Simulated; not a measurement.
Data:

End structure of a slab of composition GeH (4 atoms a cell, 3.8 Å from the lowest to the highest atom), a constructed model, named by its composition alone, at the in-plane lattice given:

```yaml
crystal:
  lattice:
    - [4.06000, 0.00000, 0.00000]
    - [2.03000, 3.51606, 0.00000]
    - [0.00000, 0.00000, 27.00000]
  atoms:
    - { symbol: Ge, position: [0.00000, 0.00000, 0.35487] }
    - { symbol: Ge, position: [0.33333, 0.33333, 0.38217] }
    - { symbol: H, position: [0.00000, 0.00000, 0.29737] }
    - { symbol: H, position: [0.33333, 0.33333, 0.43966] }
```

Slab: 4 atoms; k 6x6x1, smearing 0.025 eV, dipole-corrected; single point; on the structure that PBE left; no spin, no spin-orbit, no U.

Q: What gap of the slab on its k-mesh does the program with r2SCAN, at the PBE geometry give?

A: 1.36 eV

Q: What highest filled level below the top vacuum level does r2SCAN, at the PBE geometry give?

A: 5.10 eV
